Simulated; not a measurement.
Method: PBE-D3(BJ) (plane waves to 420 eV, PAW). Electronic energies at 0 K: ends relaxed, saddle points by climbing-image NEB or a search from the band's top, no zero-point energy. Barriers and reaction energies count from the adsorbed reagent, and the molecule that forms is still at the surface in the end state. Cells are small and meshes coarse, so shifts of a tenth of an eV or more with better settings are possible. Spin is allowed only where an open shell was expected (on metallic slabs mostly not); no spin-orbit coupling or Hubbard U; saddle order mostly unchecked; each end was relaxed from one prepared geometry.

Reference case. Substrate model: Si(100) 2x1 dimer surface, one row of 4 dimers, 5 layers, bottom layer H-capped and fixed, every top atom capped by H; cell 7.7 x 15.3 Å; one H replaced by OH; the lower dihydride is canted and the layers over it are shifted sideways by a few tenths of an Å, alike in all states. Elementary step: ZrCl4 exchanges a ligand with a surface O-H group and HCl forms. Result: barrier 0.55 eV, reaction energy +0.43 eV, adsorption energy -0.98 eV.

**Question.** Now the reagent changes on the same surface: TMA exchanges a ligand with a surface O-H group and alkane forms. How do the barrier and the reaction energy move against the reference?

**Answer.** The barrier shrinks by 0.17 eV and the reaction energy decreases by 1.56 eV: barrier 0.38 eV, reaction energy -1.13 eV, adsorption energy -1.02 eV.

**Question.** Now the reagent changes on the same surface: TiCl4 exchanges a ligand with a surface O-H group and HCl forms. How do the barrier and the reaction energy move against the reference?

**Answer.** The barrier falls by 0.08 eV and the reaction energy decreases by 0.36 eV: barrier 0.47 eV, reaction energy +0.07 eV, adsorption energy -0.71 eV.

Here TMA is trimethylaluminium monomer, Al(CH3)3.
